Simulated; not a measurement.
Hf on the 1x1 (100) surface of rock-salt TiN (cut with top plane N + Ti), one in a 2x1 cell, energies for each (18.0 Å²). Energies are against an atom of hcp Hf, without zero-point or thermal terms; each row is named by its start.

Host crystal: rock-salt TiN, a metal or without a clear band gap (PBE).

These are PBE (plane waves to 420 eV, PAW) values and carry that method's errors.

### Question
Which site binds most strongly?
(A) hollow N-N-Ti-Ti
(B) top Ti
(C) top N

### Answer
C, top N. Adsorption energies: top N 1.59 eV; hollow N-N-Ti-Ti 2.15 eV; top Ti 3.86 eV.
